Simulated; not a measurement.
```
CELL_PARAMETERS angstrom
      4.07765     0.00000     0.00000
      0.00000     5.75065     0.00000
      0.00000     0.00000    31.73088
ATOMIC_POSITIONS crystal
  Si 0.00000 0.00653 0.99915
  Si 0.50000 0.24347 0.99915
  Si 0.50000 0.50424 0.05810
  Si 0.00000 0.74576 0.05810
  Si 0.00000 0.00343 0.11774
  Si 0.50000 0.24657 0.11774
  Si 0.50000 0.50343 0.17749
  Si 0.00000 0.74657 0.17749
  Si 0.00000 0.00424 0.23713
  Si 0.50000 0.24576 0.23713
  Si 0.50000 0.50653 0.29607
  Si 0.00000 0.74347 0.29607
  Ge 0.00000 0.99725 0.35797
  Ge 0.50000 0.25275 0.35797
  Ge 0.50000 0.49923 0.42276
  Ge 0.00000 0.75077 0.42276
  Ge 0.00000 0.99993 0.48706
  Ge 0.50000 0.25007 0.48706
  Ge 0.50000 0.50002 0.55128
  Ge 0.00000 0.74998 0.55128
  Ge 0.00000 0.00002 0.61550
  Ge 0.50000 0.24998 0.61550
  Ge 0.50000 0.50002 0.67973
  Ge 0.00000 0.74998 0.67973
  Ge 0.00000 0.00002 0.74395
  Ge 0.50000 0.24998 0.74395
  Ge 0.50000 0.49993 0.80817
  Ge 0.00000 0.75007 0.80817
  Ge 0.00000 0.99923 0.87247
  Ge 0.50000 0.25077 0.87247
  Ge 0.50000 0.49725 0.93726
  Ge 0.00000 0.75275 0.93726
```

Values marked by level come from PBE (plane waves to 420 eV, PAW); r2SCAN (plane waves to 500 eV, PAW). Geometries and values that name no level are of the first. No spin–orbit coupling; PBE gaps are too small against experiment. Its k-point mesh 8×6×1, Fermi–Dirac width 0.01 eV.

Question: This cell holds two materials in layers. Name them, and give its gap.

Answer: A (110) superlattice of 6 layers of Si and 10 of Ge (both in the diamond type), in-plane lattice that of Ge; the cell holds Si12Ge20; the substrate's cell, relaxed on its own mesh, departs from cubic by 0.3 %.
The strain of bulk Si held on this lattice, in plane and along the normal comes out as +5.42 and +5.13 %, then -1.89 % and the PBE gap of the superlattice over the mesh and listed points off it comes out as 0.11 eV. The r2SCAN gap of the superlattice over the mesh and listed points off it is 0.28 eV.
